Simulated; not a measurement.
H on the 1x1 (10-10) surface of wurtzite ZnO (cut with top plane O + Zn), one in a 2x1 cell, energies for each (34.7 Å²). Energies are against ½ H2(g), without zero-point or thermal terms; each row is named by its start (#2, #3: further inequivalent places of a kind).

Computed with PBE (plane waves to 420 eV, PAW).

Model: 33-atom slab, 9.4 Å thick at the start under the adsorbate (thin: gaps and levels are the slab's own), 3x4x1 mesh, Fermi-Dirac 0.01 eV, dipole correction, 16 atoms held, the rest relaxed; each run with such symmetry as its start has; spin-polarised, no spin-orbit, no U, no dispersion correction.

A negative adsorption energy means that the adsorbate is more stable on the surface than in its reference. Heights count from the host atoms within 0.3 Å of the top one. Moments of ungapped slabs depend on the mesh.

| starting site | E_ads (eV) | height (Å) | nearest host atom (Å) | bonded to | change of the vacuum step (eV) | lateral drift (Å) | moment (μB) |
|---|---|---|---|---|---|---|---|
| top O | -0.01 | 0.91 | O 0.98 | O | -1.62 | 0.3 | 0.0 |
| top Zn | 1.66 | 1.51 | Zn 1.57 | Zn | 0.59 | 1.0 | 1.0 |
| top Zn #2 | 2.24 | 1.14 | Zn 1.97 | Zn | 0.05 | 0.6 | 1.0 |
| over O at depth 0.9 Å | 2.20 | 0.53 | O 1.44 | 2 Zn | 0.02 | 0.2 | 0.8 |
| hollow O-O-Zn-Zn-Zn | 1.90 | 1.08 | Zn 1.87 | 2 Zn | 0.07 | 0.8 | 1.0 |
| hollow beside O | -0.01 | 0.90 | O 0.98 | O | -1.62 | 1.2 | 0.0 |
| bridge Zn-Zn (span 3.3 Å) | 1.90 | 1.08 | Zn 1.87 | 2 Zn | 0.07 | 0.1 | 1.0 |
| bridge Zn-Zn (span 3.3 Å) #2 | 1.66 | 1.42 | Zn 1.57 | Zn | 0.60 | 0.9 | 0.9 |
